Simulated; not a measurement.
We consider MoS2 (P6₃/mmc, No. 194, 6 atoms in the cell; start mp-1018809), described by PBE (PAW). Its layers are stacked with Mo directly above Mo, unlike natural 2H-MoS2, where Mo sits above S.

Numerical settings: plane-wave cutoff 500 eV, 18×18×4 k mesh (along the axes of the cell as run), Fermi–Dirac smearing 0.05 eV, no spin polarisation, scalar-relativistic PAW data made under PBE.

Cell (relaxed at this level):

```yaml
crystal:
  lattice:
    - [3.18501, 0.00000, 0.00000]
    - [-1.59250, 2.75830, 0.00000]
    - [0.00000, 0.00000, 15.00081]
  atoms:
    - { symbol: Mo, position: [0.00000, 0.00000, 0.25000] }
    - { symbol: Mo, position: [0.00000, 0.00000, 0.75000] }
    - { symbol: S, position: [0.33333, 0.66667, 0.35416] }
    - { symbol: S, position: [0.66667, 0.33333, 0.64584] }
    - { symbol: S, position: [0.66667, 0.33333, 0.85416] }
    - { symbol: S, position: [0.33333, 0.66667, 0.14584] }
```

### Question
What does this level give for the band gap?

### Answer

band gap: 1.46 eV (on the SCF k mesh)

Note: the relaxation could not lower the start's symmetry, so the cell can be a saddle point above a distorted one; the cell has widely spaced layers and the level no dispersion term, so PBE leaves the layers much too far apart. The gap depends on this spacing and is larger here than PBE gives for bulk 2H-MoS2 at its measured spacing.

Spin–orbit coupling is not included.

Computed values are for the static lattice.

A start named mp-… is a Materials Project structure, which need not be a measured phase.
